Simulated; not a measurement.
# Li: response to strain

Consider Li in the bcc (W type) structure (space group Im-3m, No. 229; a = 3.4352 Å; relaxed with 0.1 eV smearing).

Strains are applied to the cell and any free atomic positions relax.

All numbers come from PBE, no SOC.

Notes on the quantities. energy relative to the base: free energy F.

```tsv
variant	energy relative to the base	shortest interatomic distance	pressure
base	0 meV/atom	2.975 Å	0.0 GPa
isotropic strain −3.00 %	+7.7 meV/atom	2.886 Å	1.5 GPa
isotropic strain −2.50 %	+5.3 meV/atom	2.901 Å	1.2 GPa
isotropic strain −1.50 %	___	2.930 Å	___
isotropic strain −1.00 %	+0.8 meV/atom	2.945 Å	0.4 GPa
isotropic strain +0.50 %	+0.2 meV/atom	2.990 Å	-0.2 GPa
isotropic strain +1.00 %	+0.7 meV/atom	3.005 Å	-0.4 GPa
isotropic strain +1.50 %	+1.7 meV/atom	3.020 Å	-0.6 GPa
isotropic strain +2.00 %	+3.0 meV/atom	3.034 Å	-0.7 GPa
isotropic strain +2.50 %	+4.6 meV/atom	3.049 Å	-0.9 GPa
```

Q: What belongs in the blanks?

A: 
- isotropic strain −1.50 %, energy relative to the base: +1.9 meV/atom
- isotropic strain −1.50 %, pressure: 0.7 GPa

Whether these cells are dynamically stable was not tested.
